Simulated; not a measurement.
**Evanescent states of SnS2 (P-3m1, CdI2 type, 3 atoms a cell, 22.6 Å³ an atom) along the normal of (001)**

Calculation: r2SCAN (plane waves, PAW).

The gap is the functional's own, uncorrected, and κ follows it; spin-orbit coupling is left out. Mid-gap means the computed energy nearest the middle.

Energies count from the valence-band top; κ is the least over a 12×12 mesh across the current.

```csv
E (eV),κ (1/Å),where
0.04,0.046,Γ
0.14,0.077,Γ
0.23,0.097,Γ
0.32,0.112,Γ
0.41,(withheld),Γ
0.49,(withheld),Γ
0.58,(withheld),Γ
0.68,(withheld),Γ
0.77,(withheld),Γ
0.85,(withheld),Γ
0.94,(withheld),Γ
1.03,(withheld),Γ
1.12,0.163,Γ
1.22,0.163,Γ
1.30,0.156,off Γ
1.40,0.130,off Γ
1.49,0.090,off Γ
```

Q: Some entries are withheld; supply them.

A: 
- 0.41, κ (1/Å): 0.124
- 0.49, κ (1/Å): 0.134
- 0.58, κ (1/Å): 0.142
- 0.68, κ (1/Å): 0.148
- 0.77, κ (1/Å): 0.154
- 0.85, κ (1/Å): 0.158
- 0.94, κ (1/Å): 0.161
- 1.03, κ (1/Å): 0.162
